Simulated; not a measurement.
## A computed series for CsBr: response to strain

Base system: CsBr in the CsCl type structure (space group Pm-3m, No. 221; a = 4.389 Å). Axes: x, y, z lie along the cube axes.

Strains are applied to the cell and any free atomic positions relax; under biaxial strain the out-of-plane vector relaxes too.

Level of theory: Kohn–Sham DFT with the PBE functional, run with PAW and 420 eV plane waves, no spin-orbit coupling.

Notes on the quantities. pressure: mean of the normal stresses, compression positive; energy relative to the base: free energy F.

```json
[
 {"change": "base", "pressure": "0.1 kbar", "energy relative to the base": "0 meV/atom", "shortest interatomic distance": "3.801 Å", "gap character": "indirect, M → Γ", "smallest direct gap": "4.28 eV"},
 {"change": "biaxial strain −2.33 %, plane normal [001], relaxed out of plane", "pressure": "5.0 kbar", "energy relative to the base": "+4.5 meV/atom", "shortest interatomic distance": "3.755 Å", "gap character": "indirect, R → Γ", "smallest direct gap": "4.35 eV"},
 {"change": "biaxial strain +2.07 %, plane normal [001], relaxed out of plane", "pressure": "-3.8 kbar", "energy relative to the base": "+3.2 meV/atom", "shortest interatomic distance": "3.846 Å", "gap character": "indirect, M → Γ", "smallest direct gap": "4.09 eV"},
 {"change": "biaxial strain +4.18 %, plane normal [001], relaxed out of plane", "pressure": "-7.2 kbar", "energy relative to the base": "…", "shortest interatomic distance": "3.894 Å", "gap character": "indirect, M → Γ", "smallest direct gap": "3.90 eV"},
 {"change": "biaxial strain −2.12 %, plane normal [110], relaxed out of plane", "pressure": "3.8 kbar", "energy relative to the base": "+3.0 meV/atom", "shortest interatomic distance": "3.720 Å", "gap character": "indirect, Y → Γ", "smallest direct gap": "…"},
 {"change": "biaxial strain +1.34 %, plane normal [110], relaxed out of plane", "pressure": "-1.8 kbar", "energy relative to the base": "+1.0 meV/atom", "shortest interatomic distance": "3.792 Å", "gap character": "indirect, R → Γ", "smallest direct gap": "4.21 eV"},
 {"change": "biaxial strain +2.95 %, plane normal [110], relaxed out of plane", "pressure": "-3.4 kbar", "energy relative to the base": "…", "shortest interatomic distance": "3.781 Å", "gap character": "indirect, R → Γ", "smallest direct gap": "4.12 eV"},
 {"change": "isotropic strain +1.36 %", "pressure": "-4.4 kbar", "energy relative to the base": "+2.5 meV/atom", "shortest interatomic distance": "3.853 Å", "gap character": "indirect, M → Γ", "smallest direct gap": "4.14 eV"},
 {"change": "uniaxial strain ε_xx = +1.63 %", "pressure": "-1.8 kbar", "energy relative to the base": "+0.9 meV/atom", "shortest interatomic distance": "3.822 Å", "gap character": "indirect, R → Γ", "smallest direct gap": "…"},
 {"change": "tensor shear ε_xz = −0.79 %", "pressure": "0.1 kbar", "energy relative to the base": "+0.2 meV/atom", "shortest interatomic distance": "3.781 Å", "gap character": "indirect, Y → Γ", "smallest direct gap": "4.28 eV"}
]
```

**Question.** Some entries are withheld; estimate them.

**Answer.** 
- biaxial strain +4.18 %, plane normal [001], relaxed out of plane, energy relative to the base: +13 meV/atom
- biaxial strain −2.12 %, plane normal [110], relaxed out of plane, smallest direct gap: 4.31 eV
- biaxial strain +2.95 %, plane normal [110], relaxed out of plane, energy relative to the base: +4.3 meV/atom
- uniaxial strain ε_xx = +1.63 %, smallest direct gap: 4.20 eV

Stability against distortions was not tested. Labels are those of the standard path for the cell's own space group.
